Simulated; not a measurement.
Point defect Si on the Ge site + 1 H in germanium

Level of theory: PBE, PAW (plane waves to 420 eV). Cell and caveats: 64-site cell; 2×2×2 shifted k-points; start: the Ge site; H at the bond centre; the functional closes the host's gap; energies good to tenths of an eV.

Neighbours after relaxation, in Å: of the Si atom: H 1.60, Ge 2.42, Ge 2.42, Ge 2.42, Ge 3.33; of the H atom: Si 1.60, Ge 1.74.

Formation energies E_f are those of the neutral cell. Chemical conditions: host crystal and elements as references (Δμ(Ge) = 0.00 eV, Δμ(Si) = 0.00 eV, Δμ(H) = 0.00 eV; Si taken from its element, since no compound that bounds it was computed at this level; H taken from its element, since no compound that bounds it was computed at this level; only phases computed here count, gases as isolated molecules at 0 K). Reference phases: Ge: germanium, H: H2 molecule in a box, Si: silicon.

The name describes the start; the neighbours show where the atoms ended.

```csv
charge,moment (μB),largest move off a lattice site (Å),"E_f, host crystal and elements as references (eV)"
0†,quenched,0.45,1.25
```

† Not settled in this cell, so no level is given: charge 0: a level filled in part.

Starting moments that weren't kept: charge 0 began with 1 μB and ended with 0.0.

Only this one start is shown, so a lower site for H isn't ruled out.
